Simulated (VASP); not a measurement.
InP: energy against volume

InP (zinc blende, F-43m, 24.741 Å³/atom and stress up to 0.01 GPa in the relaxed cell, cube axes along x, y and z) under an equal strain ε along all three axes. LDA in VASP (plane waves, PAW), 480 eV, 10×10×10 Γ-centred mesh, Gaussian smearing 0.05 eV; ions are relaxed, or left where forces stay under 0.02 eV/Å, within the symmetry of each cell.

Here V stands for volume and E for E less E0.

```csv
volume (Å³/atom),E less E0 (meV/atom),pressure (GPa)
23.286,21.78,4.96
23.644,12.12,3.58
24.006,5.37,2.30
24.371,1.38,1.11
24.741,0.00,0.00
25.114,1.11,-1.03
25.490,4.56,-1.99
25.871,10.24,-2.87
26.255,18.01,-3.69
27.035,?,?
```

The 9 complete rows are fitted with the third-order Birch-Murnaghan form, a cubic in V^(-2/3), E against V. With u = V^(-2/3) - 0.1178, the rows have u = 0.0048319, 0.0035909, 0.0023674, 0.0011646, -0.0000244, -0.0011935, -0.0023430, -0.0034794, -0.0045968. Least squares gives E = 0.007 + 136.8·u + 892782·u² + 2384733·u³. Residuals (row less fit): -0.001, -0.001, 0.004, -0.001, -0.004, -0.001, 0.003, 0.001, -0.002; standard error 0.003 (degrees of freedom: 5). Its minimum lies at u = -0.0000766, so V0 = (0.1177234)^(-3/2) = 24.76. There d²E/du² = 1784000 and d³E/du³ = 1.431e7, so B0 = (4/9) × 24.76^(-7/3) × 1784000 × 0.160218 = 71.1 GPa (the last factor turns the table's units into GPa).

Problem. What does the fit predict for E at V = 27.035, and how far is the calculated value from it?

Solution. u = -0.0067848, so E = 0.007 + 136.8 × (-0.0067848) + 892782 × (-0.0067848)² + 2384733 × (-0.0067848)³ = 39.432 meV/atom. The calculation gives 39.38 meV/atom, 0.052 meV/atom below the prediction (0.1 % of the range of E in the table). The row lies outside the fitted rows, so this is an extrapolation. The scatter of the fitted rows lies at the last printed digit.

Other structures, which can take over under pressure, weren't tried. The same form fitted to the pressure column gives B0' = 4.6. Rows are the converged runs of the series near zero and its far end; series whose fitted rows scatter by over a few per cent of the range, as at a crossing or softening among them, aren't shown in this form.
